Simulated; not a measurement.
Take Yb in the fcc (Cu type) structure (space group Fm-3m, No. 225; a = 5.069 Å) as the base. Axes: x, y, z lie along the cube axes.

Level of theory: PBEsol, PAW, cutoff 420 eV, no SOC.

Strains are applied to the cell and any free atomic positions relax; under biaxial strain the out-of-plane vector relaxes too.

One change was made to it. Results:

The pressure (mean of the normal stresses, compression positive) goes from zero to 0.3 GPa; the energy increases by 1.4 meV/atom; the volume per atom drops by 0.451 Å³ to 32.11 Å³; the band gap remains zero.

Q: Name the change that was made.
A) biaxial strain −1.34 %, plane normal [110], relaxed out of plane
B) isotropic strain −0.96 %
C) uniaxial strain ε_yy = −2.84 %
D) biaxial strain −2.00 %, plane normal [001], relaxed out of plane

A: D, biaxial strain −2.00 %, plane normal [001], relaxed out of plane. For comparison, the volume per atom in the other runs: uniaxial strain ε_yy = −2.84 % gives 31.64 Å³; isotropic strain −0.96 % gives 31.64 Å³; biaxial strain −1.34 %, plane normal [110], relaxed out of plane gives 31.85 Å³.

The state of the 4f shell was not checked for lower solutions. Stability against distortions was not tested. Seeded moments were not kept for the base. The final runs are not spin-polarised.
